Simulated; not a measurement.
TiSi (model structure, from the CsCl type, Pm-3m, No. 221): formation enthalpy by level of theory

No measured value is used here.

**Question.** Put these levels in order of the formation enthalpy that they give for TiSi (model structure, from the CsCl type, Pm-3m, No. 221), smallest first: HSE06, PBE, PBEsol, r²SCAN.

**Answer.** PBEsol (-0.353 eV/atom), PBE (-0.271 eV/atom), r²SCAN (-0.231 eV/atom), HSE06 (-0.197 eV/atom)

HSE06: hybrids on metals are sensitive to the k mesh and can open a false gap. Values are at the level's own relaxed cell; HSE06 at the r²SCAN cell. The program's density-functional and Hartree–Fock values are scalar-relativistic unless marked +SOC, with PAW data made under PBE.

A model structure was made by putting elements into a prototype or built by hand; it is no filed structure, need not be a known phase, and can be a saddle point held by its symmetry.
